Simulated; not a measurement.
## Cohesive energy of zinc-blende InN (metastable phase) at several levels of theory

No measured value is used here.

```tsv
level (code)	value (eV/atom)	cell (Å³/atom)
LDA	…	15.07
PBE	3.67	16.09
PBEsol	…	15.50
r²SCAN	3.68	15.62
B3LYP (VWN-RPA form)	3.26	16.01
PBE0	3.52	15.46
Hartree–Fock	1.61	15.53
```

Task: Some entries are withheld; supply them.

Result: 
- LDA, value (eV/atom): 4.60
- PBEsol, value (eV/atom): 4.07

Free atoms are spin-polarised, in the lowest state found; at levels without +SOC their spin–orbit coupling is left out.  Density-functional levels without +SOC have no spin–orbit coupling, which shifts binding energies of heavy elements. Each level is taken at its own relaxed cell. Cutoffs and k meshes differ between the levels. The program's density-functional and Hartree–Fock values are scalar-relativistic unless marked +SOC, with PAW data made under PBE.
